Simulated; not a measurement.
A structure of InSe on InSe (facing atoms over hollows or bridges) off equilibrium:

```xyz
8
Lattice="4.0291 0.0000 0.0000 -2.0145 3.4893 0.0000 0.0000 0.0000 32.0600" Properties=species:S:1:pos:R:3 pbc="T T T"
Se     2.0145     1.1631     9.0000
In     0.0000     2.3262    10.2800
In     0.0000     2.3262    13.1000
Se     2.0145     1.1631    14.3800
Se     0.0000     1.1631    17.6800
In     2.0145     2.3262    18.9600
In     2.0145     2.3262    21.7800
Se     0.0000     1.1631    23.0600
```

These are PBE+D3(BJ) (plane waves to 420 eV, PAW) values and carry that method's errors. Spin–orbit coupling is left out. Its k-point mesh 9×9×1, Fermi–Dirac width 0.01 eV. A dipole correction is on.

Q: What forces act on the atoms (eV/Å, in the order given)?

A: 
| atom | Fx | Fy | Fz |
|---|---|---|---|
| Se1 | 0.000 | 0.001 | -0.085 |
| In2 | 0.000 | 0.002 | 0.209 |
| In3 | 0.000 | -0.011 | -0.176 |
| Se4 | 0.000 | 0.008 | 0.114 |
| Se5 | 0.000 | 0.008 | -0.114 |
| In6 | 0.000 | -0.011 | 0.177 |
| In7 | 0.000 | 0.002 | -0.209 |
| Se8 | 0.000 | 0.001 | 0.085 |
